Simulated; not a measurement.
Consider a 24-atom cell of (Hf,La)(O,F)O started in the polar orthorhombic (Pca2_1) structure, site fractions Hf 0.500, La 0.500, O 0.500, F 0.500, short-range order -0.50 among the nearest mixed sites of the first mixed sublattice (0 is random, a negative value favours unlike neighbours), space group Pc at the end. Its start:

```
CELL_PARAMETERS angstrom
     -0.04308     5.49747     5.58460
      0.02357    -5.40330     5.49797
      5.57862    -5.48677    -0.05281
ATOMIC_POSITIONS crystal
  Hf 0.25461 0.96904 0.99134
  Hf 0.75461 0.46905 0.99134
  La 0.22487 0.46968 0.00455
  La 0.72487 0.96968 0.00455
  Hf 0.73294 0.95666 0.48035
  Hf 0.23294 0.45666 0.48035
  La 0.73798 0.47764 0.50783
  La 0.23798 0.97764 0.50783
  O  0.43522 0.09722 0.32698
  O  0.93522 0.59722 0.32697
  F  0.26962 0.59926 0.66727
  F  0.76962 0.09926 0.66727
  F  0.60430 0.42461 0.17204
  F  0.10430 0.92461 0.17204
  O  0.09717 0.26574 0.83364
  O  0.59717 0.76574 0.83364
  O  0.83880 0.63909 0.73206
  O  0.33880 0.13909 0.73206
  O  0.83933 0.09320 0.27581
  O  0.33933 0.59321 0.27581
  O  0.11649 0.86960 0.77744
  O  0.61649 0.36960 0.77745
  O  0.57468 0.86426 0.23069
  O  0.07468 0.36426 0.23069
```

Levels used, each named beside its values: PBE (plane waves to 420 eV, PAW); PBE with spin-orbit coupling (plane waves to 420 eV, PAW); HSE06 (plane waves to 420 eV, PAW). Geometries and values that name no level are of the first. Values not marked SOC have no spin–orbit coupling; PBE gaps are too small against experiment. Its k-point mesh 4×4×4, Fermi–Dirac width 0.01 eV. HSE06 ran on meshes of its own (3×3×3); its edges and gaps are taken over the mesh and over extra points off it, mostly where PBE has its edges.

**Question.** Predict the alloy's volume, bond lengths and gap.

**Answer.** 
- volume per atom = 13.94 Å³
- La–O bonds (within 1.22 times the sum of covalent radii) = 2.467 Å on average, from 2.393 to 2.533 (24)
- Hf–O bonds (within 1.22 times the sum of covalent radii) = 2.132 Å on average, from 1.979 to 2.314 (20)
- F–Hf bonds (within 1.22 times the sum of covalent radii) = 2.475 Å on average, from 2.231 to 2.720 (8)
- F–La bonds (within 1.22 times the sum of covalent radii) = 2.567 Å on average, from 2.530 to 2.603 (8)
- check of the structure type = not passed: over a tenth of the atoms count other neighbours than the ideal type within 1.2 times their shortest bond (scaled by covalent radii), so no mixing enthalpy is given
- PBE gap over the mesh and listed points off it = 3.85 eV
- HSE06 gap (3×3×3 mesh) = 5.36 eV
- PBE+SOC gap over the mesh and listed points off it = 3.83 eV
